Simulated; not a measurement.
A 65-atom cell of H interstitial in zinc-blende ZnS, charge +1, off equilibrium (a step of a relaxation). Method: PBE, PAW (plane waves to 420 eV). 2×2×2 shifted k-points, no spin polarisation. The relaxation began from host sites, with small random moves. Other starts of this defect can end lower.

```
65
Lattice="10.887 0.000 0.000 0.000 0.000 -10.887 0.000 10.887 0.000" Properties=species:S:1:pos:R:3 pbc="T T T"
Zn     0.001    -0.006     0.023
Zn    -0.125     2.813    -2.612
Zn     2.728     2.727     0.047
Zn     2.818    -0.091    -2.602
S      1.383     4.089    -1.353
S      1.489     1.499    -3.902
S      4.100     1.381    -1.327
S      4.055     4.066    -4.013
Zn     0.010     5.443     0.012
Zn     0.003     8.145    -2.697
Zn     2.735     8.163     0.032
Zn     2.716     5.526    -2.684
S      1.357     9.509    -1.333
S      1.361     6.810    -4.075
S      4.103     6.822    -1.333
S      4.093     9.522    -4.071
Zn    -0.142    -0.134    -5.584
Zn     0.003     2.728    -8.177
Zn     2.844     2.830    -5.629
Zn     2.734    -0.007    -8.180
S      1.352     4.104    -6.814
S      1.362     1.355    -9.512
S      4.119     1.343    -6.822
S      4.094     4.091    -9.511
Zn     0.000     5.455    -5.431
Zn    -0.009     8.152    -8.165
Zn     2.737     8.154    -5.426
Zn     2.734     5.460    -8.171
S      1.384     9.523    -6.795
S      1.366     6.807    -9.513
S      4.087     6.795    -6.783
S      4.101     9.520    -9.509
Zn     5.452     0.003     0.018
Zn     5.502     2.708    -2.685
Zn     8.165     2.727     0.028
Zn     8.152     0.002    -2.696
S      6.818     4.089    -1.340
S      6.809     1.356    -4.071
S      9.517     1.352    -1.331
S      9.511     4.100    -4.080
Zn     5.456     5.446     0.019
Zn     5.458     8.174    -2.701
Zn     8.165     8.161     0.020
Zn     8.163     5.456    -2.697
S      6.810     9.527    -1.341
S      6.799     6.801    -4.061
S      9.529     6.801    -1.341
S      9.530     9.527    -4.052
Zn     5.463    -0.011    -5.426
Zn     5.471     2.733    -8.177
Zn     8.145     2.728    -5.427
Zn     8.158    -0.015    -8.169
S      6.795     4.087    -6.782
S      6.815     1.358    -9.512
S      9.519     1.384    -6.800
S      9.530     4.088    -9.514
Zn     5.447     5.450    -5.425
Zn     5.458     8.156    -8.150
Zn     8.155     8.150    -5.441
Zn     8.166     5.447    -8.153
S      6.812     9.523    -6.789
S      6.811     6.800    -9.510
S      9.529     6.803    -6.790
S      9.530     9.522    -9.513
H      2.357     2.523    -3.640
```

Which atoms (counted from 1) feel the largest forces, and how much energy is released by the end of this relaxation?


```json
[
 {"atom": "S6", "Fx": "-0.40", "Fy": "-0.46", "Fz": "-0.03", "size (eV/Å)": "0.61"},
 {"atom": "Zn19", "Fx": "0.20", "Fy": "0.12", "Fz": "-0.30", "size (eV/Å)": "0.38"},
 {"atom": "S8", "Fx": "0.23", "Fy": "0.17", "Fz": "-0.24", "size (eV/Å)": "0.38"},
 {"atom": "H65", "Fx": "0.15", "Fy": "0.10", "Fz": "0.28", "size (eV/Å)": "0.33"},
 {"atom": "Zn17", "Fx": "-0.15", "Fy": "-0.15", "Fz": "-0.23", "size (eV/Å)": "0.32"},
 {"atom": "S5", "Fx": "-0.11", "Fy": "0.13", "Fz": "0.19", "size (eV/Å)": "0.25"}
]
```
Relaxation lowers the energy by 0.15 eV.
